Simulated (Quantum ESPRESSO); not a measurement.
Input and output of a self-consistent single point for BaS3 (P-42_1m, 8 atoms in the cell) (Quantum ESPRESSO).

Computed with PBEsol, PseudoDojo standard norm-conserving (PBESOL) pseudopotentials (plane waves; Quantum ESPRESSO).

The change in words: lattice scaled by 0.98. Reference geometry:
```
CELL_PARAMETERS angstrom
      6.95196     0.00000     0.00000
      0.00000     6.95196     0.00000
      0.00000     0.00000     4.21601
ATOMIC_POSITIONS crystal
  Ba 0.50000 0.50000 0.00000
  Ba 0.00000 0.00000 0.00000
  S  0.67788 0.82212 0.47519
  S  0.82212 0.32212 0.52481
  S  0.32212 0.17788 0.47519
  S  0.17788 0.67788 0.52481
  S  0.50000 0.00000 0.21151
  S  0.00000 0.50000 0.78849
```

Reference input (self-consistent single point, DFT, PBEsol, plane waves, PseudoDojo standard norm-conserving (PBESOL) pseudopotentials): ecutwfc = 60 Ry; occupations = smearing; smearing = fermi-dirac; degauss = 0.0036749 Ry; potentials = {Ba: Ba.upf, S: S.upf}; K_POINTS = automatic 3 3 5 0 0 0; conv_thr = 1e-11 Ry. This run's input differs from it in these lines:

```diff
@@ -11,3 +11,3 @@
  ibrav = 0
- celldm(1) = 13.1373004294
+ celldm(1) = 12.8745547987
  nat = 8
@@ -28,12 +28,12 @@
    0.0000000000     1.0000000000     0.0000000000
-   0.0000000000     0.0000000000     0.6064491165
+   0.0000000000     0.0000000000     0.6064491281
 ATOMIC_POSITIONS {angstrom}
-Ba    3.4759800000    3.4759800000    0.0000000000
+Ba    3.4064605000    3.4064605000    0.0000000000
 Ba    0.0000000000    0.0000000000    0.0000000000
-S     4.7125946448    5.7153453552    2.0034057919
-S     5.7153453552    2.2393653552    2.2126042081
-S     2.2393653552    1.2366146448    2.0034057919
-S     1.2366146448    4.7125946448    2.2126042081
-S     3.4759800000    0.0000000000    0.8917282751
-S     0.0000000000    3.4759800000    3.3242817249
+S     4.6183428875    5.6010386125    1.9633377711
+S     5.6010386125    2.1945781125    2.1683522289
+S     2.1945781125    1.2118823875    1.9633377711
+S     1.2118823875    4.6183428875    2.1683522289
+S     3.4064605000    0.0000000000    0.8738937519
+S     0.0000000000    3.4064605000    3.2577962481
 K_POINTS {automatic}
```

Output (repeated stretches shortened):

```
     Self-consistent Calculation

     iteration #  1     ecut=    60.00 Ry     beta= 0.70

---- Real-time Memory Report at c_bands before calling an iterative solver
           150 MiB given to the printing process from OS
           117 MiB allocation reported by mallinfo(arena+hblkhd)
------------------

     Threshold (ethr) on eigenvalues was too large:
     Diagonalizing with lowered threshold

---- Real-time Memory Report at c_bands before calling an iterative solver
           171 MiB given to the printing process from OS
           126 MiB allocation reported by mallinfo(arena+hblkhd)
------------------

   [... lines left out ...]

---- Real-time Memory Report at c_bands before calling an iterative solver
           191 MiB given to the printing process from OS
           164 MiB allocation reported by mallinfo(arena+hblkhd)
------------------

     total energy              =    -244.88496652 Ry
     estimated scf accuracy    <          1.5E-11 Ry

     iteration # 11     ecut=    60.00 Ry     beta= 0.70

---- Real-time Memory Report at c_bands before calling an iterative solver
           191 MiB given to the printing process from OS
           164 MiB allocation reported by mallinfo(arena+hblkhd)
------------------
     End of self-consistent calculation

     the Fermi energy is     8.1632 ev

!    total energy              =    -244.88496652 Ry
     estimated scf accuracy    <          2.9E-13 Ry
     smearing contrib. (-TS)   =      -0.00000001 Ry
     internal energy E=F+TS    =    -244.88496650 Ry

     convergence has been achieved in  11 iterations

     Forces acting on atoms (cartesian axes, Ry/au):

     atom    1 type  1   force =     0.00000000    0.00000000    0.00000000
     atom    2 type  1   force =     0.00000000    0.00000000    0.00000000
     atom    3 type  2   force =     0.01845279   -0.01845279    0.01824110
     atom    4 type  2   force =    -0.01845279   -0.01845279   -0.01824110
     atom    5 type  2   force =    -0.01845279    0.01845279    0.01824110
   [... lines left out ...]

     Total force =     0.079914     Total SCF correction =     0.000001

          total   stress  (Ry/bohr**3)                   (kbar)     P=       10.39
   0.00007241   0.00000000   0.00000000           10.65        0.00        0.00
   0.00000000   0.00007241   0.00000000            0.00       10.65        0.00
   0.00000000   0.00000000   0.00006706            0.00        0.00        9.86

   JOB DONE.
```

The run converged in 11 iterations. Against the reference run the free energy goes down by 6.0 meV/atom, the pressure goes from -2.14 to 1.04 GPa, the largest force goes from 0.226 to 0.878 eV/Å and the gap on the mesh hardly changes (1.368 to 1.361 eV). The full log also holds: “c_bands:  1 eigenvalues not converged”.

The starting cell comes from a database of computed structures (which also holds hypothetical and non-ambient phases and stackings), without a prior relaxation at this level. For this run, on top of that: lattice scaled by 0.98.

Cost on one core of a shared machine: roughly 80 s.
